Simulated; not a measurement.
The starting structures come from a database of crystals and need not be the phases stable at ambient conditions.

By PBEsol, the system below comes out a metal.

**Open channels of NiH (Fm-3m, rock salt, not sure to be the ambient phase, 2 atoms a cell, 6.2 Å³ an atom) against energy**

All values below come from PBEsol (plane waves, PAW).

Direction: normal of (111); mesh across the current 42×42; rigid bands, no spin-orbit coupling.

```csv
E − E_F (eV),"G/A, both spins (10¹⁵ S/m²)"
-1.5,?
-1.3,1.7
-1.1,1.7
-0.9,1.7
-0.7,?
-0.5,2.4
-0.3,1.3
-0.1,1.0
0.1,1.1
0.3,1.1
0.5,1.1
0.7,1.0
0.9,1.0
1.1,0.97
1.3,0.91
1.5,?
```

Q: What belongs in the gaps?

A: 
- -1.5, G/A, both spins (10¹⁵ S/m²): 1.9
- -0.7, G/A, both spins (10¹⁵ S/m²): 2.0
- 1.5, G/A, both spins (10¹⁵ S/m²): 0.87
